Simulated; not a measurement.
SnO$_{2}$ under load (space group P4_2/mnm), PBEsol with spin-orbit coupling, rigid bands. Condition of this run: hydrostatic pressure -2 GPa (the target of the relaxation). Band gap 0.82 eV, N_c = 2.01e18 cm⁻³ and N_v = 4.71e19 cm⁻³ at 300 K, conductivity masses along y (a = (4.79, 0.00, 0.00) Å; b = (0.00, 4.79, 0.00) Å; c = (0.00, 0.00, 3.22) Å) of 0.191 mₑ (electrons) and 1.41 mₑ (holes). Take k_BT = 0.02585 eV.

Question: Find the intrinsic carrier density and the intrinsic Fermi level.

Answer: n_i = √(N_c N_v) exp(−E_g/2k_BT) = 9.73e18 × exp(−15.86) = 1.3e12 cm⁻³. The level lies (k_BT/2) ln(N_v/N_c) = 41 meV from mid-gap (positive towards the conduction band). Each 0.1 eV added to the gap lowers n_i by a factor of 6.9.

Question: What thermal injection velocity √(2k_BT/πm) limits a ballistic channel along the direction named?

Answer: 1.23e7 cm/s for electrons and 4.53e6 cm/s for holes, a ratio of √(m_h/m_e) = 2.72, for dilute carriers.

Rigid bands with the computed gap, which PBEsol puts far too low for SnO$_{2}$: the real intrinsic density is many orders of magnitude smaller. The masses take one relaxation time for all states.
